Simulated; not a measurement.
## Response to strain in ZrS2

Start from ZrS2 in the CdI2 type structure (space group P-3m1, No. 164; a = 3.635 Å, c = 5.720 Å; layered, stacked along the Cartesian z axis). Axes: x lies along a and z along c of the hexagonal cell.

Strains are applied to the cell and any free atomic positions relax; under biaxial strain the out-of-plane vector relaxes too; under stress the whole cell relaxes.

Calculations: PBE-D3(BJ), PAW, 420 eV (scalar-relativistic without spin-orbit coupling).

Notes on the quantities. pressure: mean of the normal stresses, compression positive; energy relative to the base: free energy F.

```tsv
case	pressure	gap character	band gap	volume per atom	energy relative to the base
base	0.00 GPa	indirect, Γ → L	0.66 eV	21.81 Å³	0 meV/atom
biaxial strain +0.15 %, plane normal [001], relaxed out of plane	-0.16 GPa	indirect, Γ → L	0.67 eV	21.87 Å³	–
biaxial strain +4.99 %, plane normal [001], relaxed out of plane	-4.44 GPa	indirect, Γ → L	0.92 eV	23.49 Å³	–
isotropic strain −0.76 %	1.09 GPa	indirect, Γ → L	?	21.32 Å³	+1.6 meV/atom
isotropic strain −0.27 %	0.38 GPa	indirect, Γ → L	0.62 eV	21.64 Å³	+0.2 meV/atom
uniaxial strain ε_xx = −4.22 %	2.69 GPa	indirect, Γ → M₂	0.34 eV	20.89 Å³	?
uniaxial strain ε_xx = +1.92 %	-1.05 GPa	indirect, Γ → L₂	0.71 eV	22.23 Å³	+3.3 meV/atom
uniaxial strain ε_zz = −1.30 %	0.33 GPa	indirect, Γ → L	0.59 eV	21.53 Å³	+0.6 meV/atom
uniaxial strain ε_zz = +5.84 %	-0.69 GPa	indirect, Γ → L	0.91 eV	23.09 Å³	+7.6 meV/atom
uniaxial stress, 3 GPa compression along z	–	indirect, Γ → L	0.44 eV	20.95 Å³	+8.8 meV/atom
```

Question: Complete the table.

Answer: 
- isotropic strain −0.76 %, band gap: 0.55 eV
- uniaxial strain ε_xx = −4.22 %, energy relative to the base: +18 meV/atom

Stability under load was not tested beyond the relaxation. k-point labels follow each cell's own Brillouin zone.
